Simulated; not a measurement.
Migration barriers: interstitial Cu in zinc-blende BN, charge state +1

Consider interstitial Cu in zinc-blende BN, charge state +1. Calculation: PBE, PAW (plane waves to 420 eV).

Cell of 64 host sites held at the relaxed PBE lattice; a 2×2×2 k-point mesh shifted by half a step; Fermi-Dirac width 0.01 eV, spin-restricted; finite-size errors left in. No zero-point or tunnelling terms. The charge state is imposed; whether it is stable for some Fermi level was not computed. Sites that were not tried may lie lower.

Barriers: single points on a 3×3×3 k-point mesh shifted by half a step at the bands' geometries.

```tsv
Route	Start site over the lowest site run (eV)	Hop (Å)	Forward barrier (eV)	Backward barrier (eV)	Neighbours at the start	Neighbours at the saddle	Saddle order	Forward, on the band's own sampling (eV)
several atoms move together, Cu the farthest	0.00	1.33	0.16	0.16	3 B at 1.83; 3 N at 1.77 Å	B at 1.81, 2 B at 1.98, 2 B at 2.02; N at 1.69, N at 1.72, 2 N at 1.87 Å	not checked, on a symmetry element	0.16
```

The barrier is that of a single hop between equivalent sites; migration through the crystal may need other, higher hops too. Paths come from nudged elastic bands with a climbing image.  A band can be held on a symmetry element, so unchecked saddle points there may be too high. A further band (one Cu atom jumps by itself (a rearrangement that moves the defect's centre by under 1 Å), 0.81 Å) gave 0.008 eV forward and 0.24 eV backward on its own sampling, with its highest point 0.24 eV above the lowest site run, but its start is hardly a minimum (the way out has under 0.02 eV), so it is not taken as a result.
